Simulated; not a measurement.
**CrO₂ (P4₂/mnm, No. 136; start mp-1281333)**

The numbers are results of HSE06 (plane waves, PAW), not measurements.

Run with plane-wave cutoff 460 eV, 6×6×10 k mesh (along the axes of the cell as run), Fermi–Dirac smearing 0.05 eV, spin-polarised start, scalar-relativistic PAW data made under PBE.

Cell (relaxed with PBEsol):

```yaml
crystal:
  lattice:
    - [4.39213, 0.00000, 0.00000]
    - [0.00000, 4.39213, 0.00000]
    - [0.00000, 0.00000, 2.88750]
  atoms:
    - { symbol: Cr, position: [0.00000, 0.50000, 0.25000] }
    - { symbol: Cr, position: [0.50000, 0.00000, 0.75000] }
    - { symbol: O, position: [0.69671, 0.19671, 0.25000] }
    - { symbol: O, position: [0.19671, 0.30329, 0.75000] }
    - { symbol: O, position: [0.30329, 0.80329, 0.25000] }
    - { symbol: O, position: [0.80329, 0.69671, 0.75000] }
```

```yaml
magnetic moment (largest site, within a sphere): 1.85 μB
```

Note: the magnetic order (ferromagnetic) was assumed, not searched for or taken from measurement; cell and atoms aren't relaxed at this level (largest force component 0.36 eV/Å, pressure 1.4 GPa).

Moments are spin moments.

Static lattice: no zero-point or thermal effects.

The result took very roughly 12 core-minutes.

A start named mp-… is a Materials Project structure, which can be a computed phase never made.
